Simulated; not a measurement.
Starting geometry of a relaxation of a model of amorphous Si37O77 on silicon (111), as an ab initio quench left it, thermal displacements included (the thermostat lags, so the frame can be far hotter than the set 300 K). It is a model cell: composition and starting density were chosen by hand.

```xyz
186
Lattice="11.6036 0.0000 0.0000 0.0000 13.3987 0.0000 0.0000 0.0000 20.3634" Properties=species:S:1:pos:R:3 pbc="T T T"
Si     1.6611     0.8630     0.1734
Si    11.4831     4.6384     0.4565
Si     1.9444     7.7874     0.5085
Si    11.5072    10.9213     0.3224
Si     5.7223     0.8453     0.2947
Si     3.7078     4.2912    20.3621
Si     5.8767     7.9062     0.1855
Si     3.8102    11.2281     0.2639
Si     9.9469     1.2217     0.1914
Si     7.4512     4.3460     0.3327
Si     9.7146     7.5888     0.4897
Si     7.5847    11.3728     0.2999
Si    11.5918    13.2153     1.1243
Si     1.6881     3.2037     1.0595
Si     0.0264     6.7454     1.3357
Si     1.7983     9.9678     1.0790
Si     3.7770     0.0495     1.1163
Si     5.5529     3.0847     0.9628
Si     3.9141     6.6759     0.9680
Si     5.7681    10.1212     1.1682
Si     7.9241     0.1686     0.9538
Si     9.5900     3.3972     1.1384
Si     7.6962     6.4744     1.0168
Si     9.4228     9.9810     1.0530
Si     0.0000     0.0000     3.4580
Si     1.9340     3.3500     3.4580
Si     0.0000     6.6990     3.4580
Si     1.9340    10.0490     3.4580
Si     3.8680     0.0000     3.4580
Si     5.8020     3.3500     3.4580
Si     3.8680     6.6990     3.4580
Si     5.8020    10.0490     3.4580
Si     7.7360     0.0000     3.4580
Si     9.6700     3.3500     3.4580
Si     7.7360     6.6990     3.4580
Si     9.6700    10.0490     3.4580
Si     0.0000     2.2330     4.2480
Si     1.9340     5.5830     4.2480
Si     0.0000     8.9320     4.2480
Si     1.9340    12.2820     4.2480
Si     3.8680     2.2330     4.2480
Si     5.8020     5.5830     4.2480
Si     3.8680     8.9320     4.2480
Si     5.8020    12.2820     4.2480
Si     7.7360     2.2330     4.2480
Si     9.6700     5.5830     4.2480
Si     7.7360     8.9320     4.2480
Si     9.6700    12.2820     4.2480
Si    11.5847     1.8889     6.6120
Si     2.0259     5.2243     6.5904
Si    11.2083     9.1518     6.5646
Si     1.9023    12.2073     6.5948
Si     4.0789     2.2567     6.6689
Si     6.0950     5.5189     6.6663
Si     3.6810     8.7848     6.5203
Si     5.7026    12.0896     6.5510
Si     7.8527     2.1403     6.4337
Si     9.6939     5.3457     6.5218
Si     7.5362     8.9398     6.6773
Si     9.6340    12.1965     6.5651
Si     2.1650     0.9857     7.3548
Si     0.0552     4.0854     7.2114
Si     2.1285     7.4617     7.4151
Si     0.1186    11.3299     7.4437
Si     5.9362     0.8812     7.4469
Si     3.9578     4.4741     7.4798
Si     5.5639     7.6592     7.3093
Si     3.8268    10.8588     7.3935
Si     9.6227     0.9036     7.2812
Si     8.0426     4.1652     7.5164
Si     9.5304     7.7428     7.2366
Si     7.8151    11.0641     7.4389
Si     2.4135     8.5618    15.0080
Si     9.6012     4.8229    14.2600
Si     0.9339    11.1330    15.3461
Si     0.0223     6.1553    10.9292
Si     7.9763     2.4699    13.5221
Si     2.4301     0.7866     9.7252
Si     3.6931     6.6773     9.5490
Si     1.8321     7.3239    17.8181
Si     0.5341    10.6183    10.4878
Si     9.1314     6.4468    16.6977
Si    10.6526     6.4943    18.3866
Si     5.4400    11.1755    13.3258
Si     4.6006    11.3545    16.0588
Si     5.4104     8.2286    14.5807
Si     6.4890     3.2623    15.0480
Si     2.6989     5.3791    11.8134
Si     2.1296     2.2506    13.4550
Si     0.7137     6.4127    13.7501
Si     7.6817     2.6255    17.9369
Si     5.8083    12.2271    18.3968
Si     1.6767     0.5480    15.7964
Si    11.4561     0.4356    18.1861
Si    10.2404     3.7898     9.8322
Si     6.9958     5.7490    13.3909
Si     3.6582    11.1853    10.4802
Si     6.5179     3.6911    11.0125
Si     4.1954     2.5157    11.2731
Si     6.0291     7.0334    17.5093
Si     7.9683    13.2732     9.3759
Si    11.2930     7.7830     9.4495
Si     0.0114     1.6657    11.6042
Si     3.7612     4.9159    18.1106
Si     8.9617     9.6199    16.1316
Si     3.6500     2.6155    15.7665
Si     8.0173    12.8444    12.5758
Si    10.8607    12.2512    12.8416
Si    10.7445    10.7545    17.8372
O      3.4161     3.9088    11.7202
O     10.5568     2.4127    10.6627
O      5.8103    12.3399    16.6154
O      0.3066     7.1366    17.4886
O      3.3722    12.7740    10.1487
O      7.4789     3.9126    19.0295
O     10.3579     5.1434    10.8636
O      3.0578     1.2486    16.4369
O      1.1346     0.9222    10.6811
O      2.3598     7.4355     9.0427
O      0.2499    11.7592    13.9936
O      1.6901    12.3724    16.2330
O      6.2270     7.1086    13.6747
O     11.5498    11.4441    11.6448
O      4.0548    10.5510     9.0727
O      2.6798     3.1785    14.6655
O      3.7978     8.0080    14.1652
O      4.5780    11.0471    11.7991
O      9.4715     3.2639    13.8926
O     11.0371     5.4254    14.2789
O      3.7889     6.4964    11.1327
O      1.9226     7.9909    19.2010
O     10.4348     1.5087    18.9086
O      2.1221    10.5529    10.6795
O      7.8423    11.6529     8.9805
O     11.5276     3.8440     8.8879
O      6.4123     4.8563    14.6611
O      5.2168     5.5459    17.3721
O      3.4842     1.6738    12.6261
O      0.2146    10.3800    19.1180
O      8.8999     3.7373     8.9896
O      8.8816     5.0851    15.6891
O      7.6927     2.7840    11.8850
O      6.7291    11.9888    13.1157
O      0.3472     1.0466    16.5803
O      5.0635     2.4418    14.9390
O      2.5080     5.8470    18.0102
O      8.2118     0.8074    13.5752
O      5.9085     9.6735    13.9785
O      0.5580     8.1850     7.6428
O      3.4937     4.9581     8.9115
O      9.8877     7.6725     8.7908
O      4.5152    12.0469    14.3695
O      9.2322     0.6173     8.8344
O      5.8182     8.0323    16.1735
O      6.9705     3.0597    16.6231
O      6.6099     0.8220     9.0434
O     11.3717     9.2229    10.3447
O      5.8215     7.8043    18.9375
O      2.2367     5.7469    13.3832
O      0.0746     6.8537    12.4015
O      9.9285     7.5460    19.2695
O      1.4048     5.3076    10.8367
O      1.6543     0.8867    14.2392
O     11.5481    10.4056    16.4460
O      7.8769    13.1851    11.0039
O      0.2244    11.4565     9.1212
O      3.6725     3.6778    17.0159
O      2.0499    10.0831    14.7527
O     11.2736     5.1364    19.1996
O      7.6163     6.6500    17.3709
O      9.4867     7.9564    15.9618
O     10.8668     0.5284    12.4926
O     10.7186    12.3658    18.0455
O      8.7018     5.5957    13.2387
O      3.3452     2.0859    10.0074
O      9.3310    11.9206    12.9266
O      5.6423     0.3470    19.1160
O      1.4186     0.7648    18.8841
O      9.4172     9.9659    17.7394
O      6.2921     5.0463    12.0356
O      7.1624    11.6591    19.0276
O      4.3352    11.4469    18.9100
O      1.0451     7.6456    14.6483
O      0.8473     2.7408    12.5552
O      2.4645     8.1427    16.5142
O      5.0994     7.4780     8.9634
```

Level of theory: PBE, scalar-relativistic without spin-orbit coupling (plane waves to 420 eV, PAW). Sampling: the zone centre alone; Fermi-Dirac width 0.05 eV; no spin polarisation. One k-point is coarse where levels lie close to the Fermi energy, as here: forces can move by some tenths of an eV/Å on a denser mesh. The cell may change along c alone.

Bonds are counted up to Si-Si 2.60 Å, Si-O 1.96 Å, O-O 1.58 Å. Two cations that share two anions don't count as bonded, nor two that share one unless they lie closer than Si-Si 2.38 Å.

Question: What does the relaxation do?

Answer: The energy falls by 87 meV/atom in 17 steps, and the largest force component goes from 4.71 to 0.022 eV/Å. The run converged. The volume changes by +0.5 %, to 3181.1 Å³ (the energy change holds a step of up to some meV/atom where a fresh plane-wave basis is taken at the new cell). Stress components of up to 1.5 GPa stay. Mean coordination at one set of cut-offs (Si-Si bonds count as well as Si-O; crystal and film together): Si 3.91 to 3.94, O 2.00 to 2.01. A later run seeded with moments kept them and lay lower, so this end isn't the lowest state found.

Question: How do the atoms move (Å, apart from the cell's own change and a common shift)?

Answer: 
```csv
atom,dx,dy,dz
O124,0.34,0.45,-0.02
O150,0.53,0.02,0.14
O115,0.34,0.33,-0.02
O112,-0.29,-0.17,0.29
O137,-0.27,0.31,0.14
O145,0.07,-0.08,0.41
Si91,-0.14,0.14,0.34
Si79,0.34,-0.15,0.08
O119,0.36,-0.11,-0.02
O171,-0.35,0.00,0.05
O120,-0.29,0.09,0.17
O148,-0.25,-0.06,-0.22
O174,-0.31,0.10,0.09
O114,-0.24,0.17,0.17
O186,0.27,-0.13,0.14
O118,-0.15,0.19,-0.23
O160,-0.10,0.24,-0.18
Si68,0.25,0.18,0.02
O142,-0.22,-0.05,0.21
Si14,0.19,0.09,-0.23
O178,-0.09,-0.24,0.15
Si96,-0.26,-0.14,0.02
Si10,0.29,0.03,0.00
O155,0.25,0.11,0.10
O135,-0.08,0.27,-0.05
O111,-0.10,0.21,0.16
O146,-0.14,-0.12,-0.21
O181,-0.15,-0.24,0.00
Si99,-0.06,0.10,0.25
O133,0.12,-0.08,-0.24
O143,0.02,-0.12,-0.24
Si18,0.19,0.17,-0.07
O141,0.23,0.10,0.07
Si56,0.17,0.12,-0.15
O179,-0.01,0.18,-0.18
Si98,-0.16,-0.13,0.15
O126,-0.17,0.01,0.18
O167,0.03,-0.11,0.22
O110,-0.06,0.10,0.22
O159,-0.21,0.03,-0.13
O156,-0.15,-0.15,-0.13
O129,0.02,-0.08,-0.23
O121,0.10,-0.05,-0.21
O182,-0.03,-0.06,0.23
Si87,0.08,-0.14,0.17
Si52,0.23,-0.03,0.02
O140,-0.14,0.18,0.05
Si92,-0.18,-0.05,0.13
Si81,0.10,0.10,-0.18
Si6,0.14,0.16,0.09
O157,0.18,0.03,-0.14
O136,-0.11,-0.20,0.02
Si67,0.13,-0.10,0.15
O139,-0.20,0.09,0.03
O170,-0.19,-0.11,-0.02
O173,0.04,0.15,-0.16
Si97,-0.06,0.20,-0.04
Si90,-0.15,0.02,-0.16
Si16,0.19,0.06,0.06
Si55,0.20,0.05,0.02
Si73,-0.17,-0.10,0.08
Si27,0.10,-0.08,0.17
O149,0.08,-0.08,0.17
Si82,-0.20,0.03,0.04
Si42,0.11,-0.17,0.03
O169,-0.16,-0.09,-0.10
Si26,0.04,-0.14,-0.15
O176,0.02,-0.04,-0.19
Si85,-0.12,-0.11,-0.10
Si44,0.04,-0.06,-0.18
Si38,0.10,-0.16,-0.05
O154,-0.17,0.05,-0.06
O168,-0.15,-0.07,-0.09
Si62,0.01,0.19,-0.01
O163,-0.17,-0.01,0.09
Si31,0.12,-0.15,0.01
O151,-0.11,0.15,0.03
Si72,-0.03,0.15,-0.12
O132,-0.07,-0.13,0.12
O123,0.17,0.06,-0.05
O158,-0.03,0.16,-0.09
Si30,0.00,-0.11,-0.15
Si25,0.06,-0.17,0.03
O152,0.12,-0.13,0.05
Si8,0.12,-0.03,0.13
O185,-0.01,0.08,0.16
Si45,0.03,-0.06,-0.17
Si60,0.10,-0.04,-0.14
Si86,-0.16,-0.02,-0.08
Si84,-0.09,-0.05,-0.14
Si102,0.03,0.14,-0.10
O166,-0.05,0.07,-0.15
O131,0.17,-0.04,0.01
Si109,0.10,0.13,-0.06
O144,-0.01,0.07,0.16
Si58,0.06,0.15,-0.06
O175,0.16,0.03,0.06
Si48,0.02,-0.12,-0.12
Si105,-0.15,-0.03,-0.06
Si106,-0.01,-0.01,0.17
Si37,0.06,-0.15,-0.04
Si54,-0.03,-0.17,0.01
Si33,0.07,-0.06,-0.14
Si12,-0.02,-0.16,-0.05
Si65,0.06,0.09,-0.12
Si100,-0.09,0.11,-0.08
Si23,0.01,0.16,0.03
Si21,-0.10,-0.13,0.01
Si1,0.12,0.08,0.08
Si53,-0.08,-0.10,0.10
Si20,0.02,-0.16,-0.02
O122,-0.15,-0.04,0.02
Si77,0.03,-0.15,0.06
Si11,0.00,0.14,0.06
Si49,0.09,0.12,-0.03
Si83,-0.08,-0.10,-0.08
O165,0.01,0.15,0.02
Si101,-0.13,0.03,0.05
Si95,-0.06,0.13,0.03
Si9,-0.10,-0.08,0.08
Si19,0.04,-0.07,0.12
Si5,0.06,0.11,-0.07
Si2,0.02,-0.03,-0.14
Si43,0.05,-0.13,-0.04
O116,-0.09,0.10,-0.04
O183,-0.13,-0.05,0.01
Si40,0.10,-0.09,0.03
Si47,-0.03,-0.10,0.09
Si22,0.12,-0.07,-0.01
Si64,-0.02,-0.06,-0.12
Si36,-0.05,-0.12,-0.01
Si89,0.01,-0.10,0.08
Si46,0.03,-0.08,-0.10
Si108,0.06,0.06,-0.10
Si50,0.06,0.10,-0.06
O172,0.10,-0.02,-0.08
Si78,0.01,0.12,0.01
Si34,0.07,-0.10,-0.01
Si63,0.12,0.01,0.05
O127,-0.11,0.06,-0.01
Si66,0.11,-0.05,-0.01
Si7,-0.06,-0.10,-0.03
Si74,-0.10,0.04,-0.05
Si61,-0.10,0.00,0.07
O147,-0.01,-0.12,-0.01
Si32,0.03,-0.11,0.00
O164,0.11,0.02,0.00
Si51,0.09,-0.06,-0.02
Si93,-0.04,0.00,0.11
Si76,-0.03,0.06,-0.09
O180,-0.10,-0.03,-0.03
Si94,0.05,0.10,0.01
O113,-0.10,-0.05,0.02
Si28,0.09,-0.06,0.02
O134,-0.03,0.08,-0.07
O128,-0.10,-0.02,0.01
O138,-0.07,-0.07,0.03
Si24,0.09,0.01,0.01
O130,-0.03,0.01,0.09
O162,-0.02,0.06,-0.07
O177,-0.03,0.01,-0.09
Si103,0.00,0.09,-0.03
Si80,-0.04,-0.07,-0.03
Si41,0.06,-0.03,0.06
Si4,0.06,0.00,0.07
Si35,0.00,-0.08,-0.03
O184,0.06,-0.05,0.04
Si71,-0.06,0.02,-0.06
O161,0.07,0.01,0.04
Si59,-0.01,-0.03,0.07
O153,-0.06,0.06,0.00
Si3,0.08,0.01,-0.02
Si75,-0.02,0.02,-0.07
Si39,0.06,-0.03,-0.02
O117,-0.03,-0.06,0.02
O125,-0.02,-0.02,0.07
Si70,0.04,0.06,-0.01
Si88,-0.04,0.05,-0.01
Si15,0.06,-0.02,0.01
Si57,-0.05,0.02,-0.03
Si69,-0.01,0.03,-0.05
Si13,-0.01,-0.01,0.05
Si17,0.04,-0.03,0.02
Si107,0.01,-0.04,-0.02
Si29,0.01,-0.01,0.01
Si104,-0.01,0.01,-0.01
```
